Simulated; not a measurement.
KNbO3 (Amm2, No. 38) was calculated with r²SCAN0 (plane waves, PAW).

Numerical settings: plane-wave cutoff 520 eV, 6×6×6 k mesh, Fermi–Dirac smearing 0.01 eV, no spin polarisation, scalar-relativistic PAW data made under PBE.

Cell (relaxed at this level):

```cif
data_KNbO3
_chemical_formula_sum 'K1 Nb1 O3'
_space_group_name_H-M_alt 'P 1'
_space_group_IT_number 1
_cell_length_a 3.93665
_cell_length_b 4.02488
_cell_length_c 4.02488
_cell_angle_alpha 89.702
_cell_angle_beta 90.000
_cell_angle_gamma 90.000
loop_
_space_group_symop_operation_xyz
  'x, y, z'
loop_
_atom_site_label
_atom_site_type_symbol
_atom_site_fract_x
_atom_site_fract_y
_atom_site_fract_z
_atom_site_occupancy
K1 K 0.50000 0.51166 0.51166 1
Nb1 Nb 0.00000 0.99642 0.99642 1
O1 O 0.00000 0.53687 0.02833 1
O2 O 0.00000 0.02833 0.53687 1
O3 O 0.50000 0.03473 0.03473 1
```

Question: Estimate the band gap and smallest direct gap on the k points sampled that the calculation returns.

Answer: 
* **band gap**: 4.60 eV (on the SCF k mesh)
* **smallest direct gap on the k points sampled**: 5.56 eV

Spin–orbit coupling is not included.

The result took roughly 60 core-minutes.
